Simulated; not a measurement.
(ZnO)5/(ScN)3 rock salt (001) superlattice on ZnO (ZnO held in this type, which need not be the stable form)

A (001) superlattice of 5 layers of ZnO and 3 of ScN (both in the rock salt type), in-plane lattice that of ZnO; the cell holds Zn5O5Sc3N3 (ZnO held in this type, which need not be the stable form).

Level of theory: PBE (plane waves to 420 eV, PAW). No spin–orbit coupling; PBE gaps are too small against experiment. Its k-point mesh 10×10×2, Fermi–Dirac width 0.01 eV.

- period = 17.67 Å
- in-plane lattice vector = 3.062 Å
- PBE gap of the superlattice over the mesh and listed points off it = 0.25 eV

```yaml
crystal:
  lattice:
    - [3.06177, 0.00000, 0.00000]
    - [0.00000, 3.06177, 0.00000]
    - [0.00000, 0.00000, 17.66824]
  atoms:
    - { symbol: Zn, position: [0.00000, 0.00000, 0.99695] }
    - { symbol: O, position: [0.50000, 0.50000, 0.99993] }
    - { symbol: Zn, position: [0.50000, 0.50000, 0.12100] }
    - { symbol: O, position: [0.00000, 0.00000, 0.12023] }
    - { symbol: Zn, position: [0.00000, 0.00000, 0.24320] }
    - { symbol: O, position: [0.50000, 0.50000, 0.24320] }
    - { symbol: Zn, position: [0.50000, 0.50000, 0.36539] }
    - { symbol: O, position: [0.00000, 0.00000, 0.36617] }
    - { symbol: Zn, position: [0.00000, 0.00000, 0.48944] }
    - { symbol: O, position: [0.50000, 0.50000, 0.48646] }
    - { symbol: Sc, position: [0.50000, 0.50000, 0.61188] }
    - { symbol: N, position: [0.00000, 0.00000, 0.61413] }
    - { symbol: Sc, position: [0.00000, 0.00000, 0.74320] }
    - { symbol: N, position: [0.50000, 0.50000, 0.74320] }
    - { symbol: Sc, position: [0.50000, 0.50000, 0.87451] }
    - { symbol: N, position: [0.00000, 0.00000, 0.87226] }
```
